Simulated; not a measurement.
Output of an unnamed-code run (abridged):

```
WARN dft: RAYON_NUM_THREADS=1 ignored (pool sized by the plan → 1); use --threads N
basis.fft_grid_basis auto: the FFT boxes are laid along the combinations [[1, 0, -1], [0, 1, -1], [0, 0, 1]] of the cell's own vectors, 3.124, 3.124 and 5.411 …
Mn: projections on atomic orbitals take those of the free atom [Ne] 3s2 3p6 3d5 4s2, of charge +0.00 (hamiltonian.pseudopotentials.projection_atoms) …
O: projections on atomic orbitals take those of the free atom [He] 2s2 2p4, of charge +0.00 (hamiltonian.pseudopotentials.projection_atoms) …
Pseudopotentials: kind: paw
Pseudopotential: Mn, paw, valence charge 15
Pseudopotential: O, paw, valence charge 6
Crystal: 4 atoms, lattice volume = 43.111 Å³
Basis set: ecut = 420 eV, 821 PW (Γ), FFT grids on a1−a3, a2−a3, a3, exchange–correlation on 48×48×80 points (8 copies of the dense FFT grid, shifted against one another)
Bands: 32, of which v1, the nominal top of the filled ones, is band 21 counted from 1 (20 counted from 0)
Symmetry: 12 space group operations
Space group: R-3m (ITA 166), of the structure as read, at distance tolerance 3.5e-5 Å
Magnetic group: BNS 166.102 (UNI 1332), of the structure as read, at distance tolerance 3.5e-5 Å
k-points: 85 of 729
Initial density: superposition of atomic densities (chi_scale 0.1, normalization cell, long waves kept (reshape's long-wave potential 0.00 eV rms))
Starting moments: Σ|m| = 10 μB on 2 of 4 sites
Starting magnetic order: antiferromagnet; a translation exchanges its spin sublattices: spin-degenerate at every k-point
Initial wavefunctions: pseudopotential atomic-orbital guess
Eigensolver: davidson
Functional: x = pbe(κ = 0.804, μ = 0.2195149727645171), c = pbe(β = 0.06672455060314922)
spin-down is spin-up translated by (0.5, 0.5, 0.5) …
SCF iter   1: F=—  HF=-8932.713105 eV  |F-HF|=—  |Δ(HF+E_count)|=         —  Δρ=8.94e-2 (↑8.94e-2 ↓8.94e-2)  dr2=1.07e1  dr2_m=1.00e-1  M=0.000 μB ∫|m|=9.105 μB  β_m=1.00  ethr=3.10e-3  ⟨swp⟩=4.2  Hψ=9485  notcnv=0  defer=2
all-band conjugate gradients solve this SCF's bands
preconditioner: auto → none
SCF iter   2: F=—  HF=-8931.217169 eV  |F-HF|=—  |Δ(HF+E_count)|=    1.50e0  Δρ=2.70e-2 (↑2.70e-2 ↓2.70e-2)  dr2=8.86e-1  dr2_m=7.20e-2  M=0.000 μB ∫|m|=9.431 μB  β_m=1.00  ethr=3.10e-3  ⟨swp⟩=3.3  Hψ=6270  notcnv=0  defer=373
SCF iter   3: F=—  HF=-8931.087187 eV  |F-HF|=—  |Δ(HF+E_count)|=   1.30e-1  Δρ=1.12e-2 (↑1.12e-2 ↓1.12e-2)  dr2=1.39e-1  dr2_m=2.67e-3  M=0.000 μB ∫|m|=9.430 μB  β_m=1.00  ethr=2.11e-3  ⟨swp⟩=2.6  Hψ=4664  notcnv=0  defer=385
SCF iter   4: F=—  HF=-8931.142080 eV  |F-HF|=—  |Δ(HF+E_count)|=   5.49e-2  Δρ=6.37e-3 (↑6.37e-3 ↓6.37e-3)  dr2=2.45e-2  dr2_m=1.12e-3  M=0.000 μB ∫|m|=9.428 μB  β_m=0.30  ethr=3.32e-4  ⟨swp⟩=2.1  Hψ=4079  notcnv=0  defer=385
Mixer restart at iter 4: flushing history
spin-set hold released at iteration 4 (site moments contracting)
SCF iter   5: F=—  HF=-8931.157515 eV  |F-HF|=—  |Δ(HF+E_count)|=   1.54e-2  Δρ=4.13e-3 (↑4.13e-3 ↓4.13e-3)  dr2=1.05e-2  dr2_m=8.31e-4  M=0.000 μB ∫|m|=9.430 μB  β_m=0.64  ethr=5.85e-5  ⟨swp⟩=2.2  Hψ=3130  notcnv=0  defer=385
SCF iter   6: F=—  HF=-8931.180978 eV  |F-HF|=—  |Δ(HF+E_count)|=   2.35e-2  Δρ=3.61e-3 (↑3.61e-3 ↓3.61e-3)  dr2=1.79e-2  dr2_m=1.20e-4  M=0.000 μB ∫|m|=9.422 μB  β_m=0.48  ethr=2.51e-5  ⟨swp⟩=3.0  Hψ=5149  notcnv=0  defer=385
SCF iter   7: F=—  HF=-8931.176558 eV  |F-HF|=—  |Δ(HF+E_count)|=   4.42e-3  Δρ=6.59e-4 (↑6.59e-4 ↓6.59e-4)  dr2=1.51e-4  dr2_m=1.31e-4  M=0.000 μB ∫|m|=9.430 μB  β_m=0.60  ethr=2.51e-5  ⟨swp⟩=2.5  Hψ=4038  notcnv=0  defer=385
SCF iter   8: F=—  HF=-8931.176567 eV  |F-HF|=—  |Δ(HF+E_count)|=   8.40e-6  Δρ=1.77e-4 (↑1.77e-4 ↓1.77e-4)  dr2=4.24e-6  dr2_m=1.01e-5  M=0.000 μB ∫|m|=9.429 μB  β_m=0.65  ethr=3.60e-7  ⟨swp⟩=2.0  Hψ=4608  notcnv=0  defer=385
SCF iter   9: F=—  HF=-8931.176568 eV  |F-HF|=—  |Δ(HF+E_count)|=   9.40e-7  Δρ=6.87e-5 (↑6.87e-5 ↓6.87e-5)  dr2=1.42e-6  dr2_m=1.29e-6  M=0.000 μB ∫|m|=9.430 μB  β_m=0.61  ethr=1.01e-8  ⟨swp⟩=2.0  Hψ=4885  notcnv=0  defer=385
iter 10 met the thresholds in force, and the SCF goes on: an eigenvalue changes by 0.062 meV, over its tolerance of 0.059 meV (output.eigenvalues, Limitations)
SCF iter  10: F=-8931.176567 eV  HF=-8931.176567 eV  |F-HF|=1.78e-8  |Δ(HF+E_count)|=   2.15e-7  Δρ=7.55e-6 (↑7.55e-6 ↓7.55e-6)  dr2=5.97e-9  dr2_m=1.97e-8  M=0.000 μB ∫|m|=9.430 μB  β_m=0.80  ethr=2.38e-10  ⟨swp⟩=8.1  Hψ=13967  notcnv=0
SCF iter  11: F=-8931.176567 eV  HF=-8931.176567 eV  |F-HF|=2.47e-10  |Δ(HF+E_count)|=   2.41e-8  Δρ=9.56e-7 (↑9.56e-7 ↓9.56e-7)  dr2=5.16e-10  dr2_m=7.10e-11  M=0.000 μB ∫|m|=9.430 μB  ethr=1.42e-11  ⟨swp⟩=1.4  Hψ=7240  notcnv=0
SCF 1 converged in 11 iterations: F = -8931.176567 eV  dr2 = 5.16e-10
SCF converged after 11 iterations
an eigenvalue changed by more than its tolerance at an iteration that met the thresholds in force, so the SCF went on 1 time …
Magnetization: 0.0000 μB (21.0000 up, 21.0000 down)
Absolute magnetization: 9.4308 μB (∫|ρ↑−ρ↓|, with the PAW one-centre terms)
Spin contamination: 4.9236 ħ² per cell (⟨S²⟩ above its minimum at these occupations)
Per-site moments (μB) at R_I (Å): [(4.21611790763936, 0.9111712500000001), (-4.21611790763936, 0.9111712500000001), (3.338920686128885e-16, 0.9111712500000001), (-3.170411689044396e-16, 0.9111712500000001)]
Free energy (F): -8931.176567 eV
Harris-Foulkes:  -8931.176567 eV  (|F-HF|=2.47e-10)
Internal energy: -8931.176567 eV  (E = F + TS)
E sigma→0 (E₀):  -8931.176567 eV
Fermi energy:    13.093800 eV
--- Per-component energies (eV) ---
  E_band       = -500.197552
  E_kinetic    = 949.035819
  E_local      = -4419.672827  (includes V_loc(G=0)·N_el)
  E_nonlocal   = 606.929744
  E_hartree    = 1773.473202
  E_xc         = -369.735789
  E_vxc        = -472.336222  (∫ρ·V_xc dr)
  E_hubbard    = 1.187437  (on-site DFT+U / exact-exchange correction)
  E_vhub       = -18.208220  (the Hubbard potential's part of the band-sum identity)
  E_paw        = -2932.619181  (= ΣΔE_a)
  E_vpaw       = -692.895463  (= ΣTr[D̂ρ^β])
  E_aug_tail   = 0.004891  (compensation charges beyond the density's cutoff)
  E_ewald      = -4539.779863
  E_smearing   = -0.000000  (= −TS)
  E_closure    = 0.000000  (closes the sum)
  Σ components = -8931.176567   (vs F -8931.176567, Δ=0.00e0)
--- Forces (eV/Å), atoms counted from 1 ---
  atom   1  Mn    -0.00000000     0.00000000    -0.00000000
   [... zero for the other atoms too ...]
  max |Σ_I F_I| component: 2.02e-28 eV/Å
--- Stress (GPa, compression-positive) ---
        9.983218      -1.166348      -1.166348
       -1.166348       9.983218      -1.166348
       -1.166348      -1.166348       9.983218
  P = ⅓ Tr σ = 9.9832 GPa (99.832 kbar)
  The stress holds the Pulay correction. Without it, at fixed plane waves, as pw.x and ABINIT print it: P = 9.3530 GPa
--- Band table (eV; the first three rows and the last of 170) ---
  k-point 0 ↑: bands = ["-68.0876", "-63.0927", "-36.8646", "-36.8280", "-36.8280", "-31.9634", "-31.9296", "-31.9296", "-6.1856", "-5.1370", "5.5552", "7.2471", "7.2471", "8.8582", "8.8582", "9.4978", "10.4175", "10.4175", "10.4191", "11.5284", [...]
  k-point 1 ↑: bands = ["-68.0869", "-63.0921", "-36.8636", "-36.8341", "-36.8295", "-31.9622", "-31.9374", "-31.9315", "-6.0854", "-5.1388", "5.7471", "7.2025", "7.3144", "8.5964", "8.7357", "9.3744", "9.8804", "10.2656", "10.4337", "11.5561", [...]
  k-point 2 ↑: bands = ["-68.0855", "-63.0904", "-36.8611", "-36.8494", "-36.8333", "-31.9594", "-31.9567", "-31.9361", "-5.8251", "-5.1361", "6.2066", "7.1348", "7.4406", "7.6415", "8.5738", "9.1309", "9.3924", "10.1413", "10.3330", "11.6324", [...]
  k-point 84 ↓: bands = ["-68.0872", "-63.0918", "-36.8633", "-36.8341", "-36.8295", "-31.9628", "-31.9373", "-31.9315", "-5.6716", "-5.6046", "6.7405", "6.9702", "7.4463", "8.4426", "8.6549", "8.6952", "9.2160", "9.9411", "10.4702", "11.6641", [...]
Occupation matrices written to occupation_matrices
```

The structure:

```xyz
4
Lattice="4.4178 2.2089 2.2089 2.2089 4.4178 2.2089 2.2089 2.2089 4.4178" Properties=species:S:1:pos:R:3 pbc="T T T"
Mn     0.0000     0.0000     0.0000
Mn     4.4178     4.4178     4.4178
O      2.2089     2.2089     2.2089
O      6.6267     6.6267     6.6267
```
Moments meant for the start (each program seeds them in its own way; μB, in the order of the atoms Mn Mn O O): 5.0 -5.0 0.0 0.0.

What input produced this log?

Other spellings and defaults could give the same log, and not every line can be read from it. The input that was run (DFT, PBE+U, plane waves, default PAW files):

Unnamed-code input:
```yaml
# MnO
crystal:
  lattice:
    - [4.417800, 2.208900, 2.208900]
    - [2.208900, 4.417800, 2.208900]
    - [2.208900, 2.208900, 4.417800]
  atoms:
    - { symbol: Mn, position: [0.000000, 0.000000, 0.000000], spin: 5.0 }
    - { symbol: Mn, position: [0.500000, 0.500000, 0.500000], spin: -5.0 }
    - { symbol: O, position: [0.250000, 0.250000, 0.250000] }
    - { symbol: O, position: [0.750000, 0.750000, 0.750000] }
basis:
  ecutwfc: 420.0
kpoints:
  mp_grid: { grid: [9, 9, 9] }
hamiltonian:
  xc: pbe
  pseudopotentials: { kind: paw }
  hubbard: { sites: [{ species: Mn, l: d, u_eff: 3.9 }] }
magnetization:
  spin_polarized: true
scf:
  occupations: { method: fermi_dirac, width: 0.01 }
output:
  forces: true
  eigenvalues: true
  stress: true
```

The starting cell has typed, rounded lattice constants, without a prior relaxation at this level. Its lattice was rescaled by up to half a per cent. The magnetic order is the one reached from the typed start; others were not searched systematically. With U or open f shells several self-consistent states can exist. With a pressure of about 10 GPa the cell is away from its equilibrium volume at this level. The unnamed code's pressure includes its estimate of the finite-basis (Pulay) stress. Without the estimate this run gives 9.35 GPa.

The unnamed code is a program for electronic structure.
